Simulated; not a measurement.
CuCl2 (C2/m, No. 12), treated with r²SCAN-D4 (plane waves, PAW).

Run with plane-wave cutoff 500 eV, 14×14×8 k mesh (along the axes of the cell as run), gaussian smearing 0.02 eV, spin-polarised start, scalar-relativistic PAW data made under PBE.

Cell (relaxed at this level):

```xyz
3
Lattice="3.4065 -1.6509 0.0463 3.4065 1.6509 0.0463 -3.2152 0.0000 5.7248" Properties=species:S:1:pos:R:3 pbc="T T T"
Cu     0.0000     0.0000     0.0000
Cl     4.1775     0.0000     1.4128
Cl    -0.5798     0.0000     4.4045
```

### Question
Give the computed band gap.

### Answer

band gap: 0.70 eV (on the SCF k mesh)

Note: the magnetic order was assumed, not searched for or taken from measurement.

The computed numbers hold no vibrational or temperature effects.
